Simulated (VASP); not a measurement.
# ZnS: energy against strain

ZnS (wurtzite, P6_3mc, 20.162 Å³/atom and stress up to 0.26 GPa in the relaxed cell, c along z) under a strain ε along c (axis z), the other axes held. PBE in VASP (plane waves, PAW), 480 eV, 12×12×6 Γ-centred mesh, Gaussian smearing 0.05 eV; ions are relaxed, or left where forces stay under 0.02 eV/Å, within the symmetry of each cell.

Here s stands for strain and y for E less E0.

| strain (%) | E less E0 (meV/atom) |
|---|---|
| -1.50 | 2.58 |
| -1.00 | 1.28 |
| -0.50 | 0.42 |
| 0.00 | 0.00 |
| 0.50 | 0.01 |
| 1.00 | 0.43 |
| 1.50 | 1.25 |
| 3.00 | ? |

Fit y of the 7 rows that show it with a parabola. Least squares gives y = 0.002 - 0.4357·s + 0.8505·s². Residuals (row less fit): 0.011, -0.008, -0.012, -0.002, 0.013, 0.013, -0.012; standard error 0.014 (degrees of freedom: 4). Twice the quadratic coefficient over the volume, 2 × 0.8505 meV × 10⁴ × 0.1602 / 20.162 Å³, is the elastic constant C33 = 135 ± 1 GPa (± standard error of the fit, which holds the terms cut off).

Task: Estimate the missing y (s = 3.00); what did the run itself give?

Result: y = 0.002 - 0.4357 × 3.0 + 0.8505 × 3.0² = 6.349 meV/atom. The calculation gives 6.18 meV/atom, 0.169 meV/atom below the prediction (2.7 % of the range of y in the table). The row lies outside the fitted rows, so this is an extrapolation. From the scatter of the fitted rows alone, a prediction at this place has a standard error of 0.055 meV/atom, so the miss is 3.1 times that.

A polynomial of degree 3 through the 12 other runs of the series gives 6.18 there, so most of the miss is curvature that the fit leaves out. ZnS is here the high-temperature form. Rows are the converged runs of the series near zero and its far end, less any whose ions stayed unrelaxed beside relaxed ones; series whose fitted rows scatter by over a few per cent of the range, as at a crossing or softening among them, aren't shown in this form. Most that stay on the fit to the last digits aren't either.
